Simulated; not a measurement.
The parent structure is AlP in the zinc blende structure (space group F-43m, No. 216; a = 5.479 Å). Axes: x, y, z lie along the cube axes.

The values are results of r2SCAN, scalar-relativistic without spin-orbit coupling, not measurements.

Perturbation: uniaxial strain ε_yy = +2.12 %, all other strain components held at zero, atoms relaxed at fixed cell.

### Question
Predict the stress tensor and what it implies for the stiffness.

### Answer
Stress of the strained cell less that of the base (GPa, compression positive):
```
  -1.32    0.00    0.00
   0.00   -2.87    0.00
   0.00    0.00   -1.32
```

Then −Δσ_ii/ε with ε = 0.0212 gives secant stiffness values (nonlinear terms included at this strain): C22 ≈ 135 GPa, C12 ≈ 62 GPa and C23 ≈ 62 GPa.

Stability against distortions was not tested.
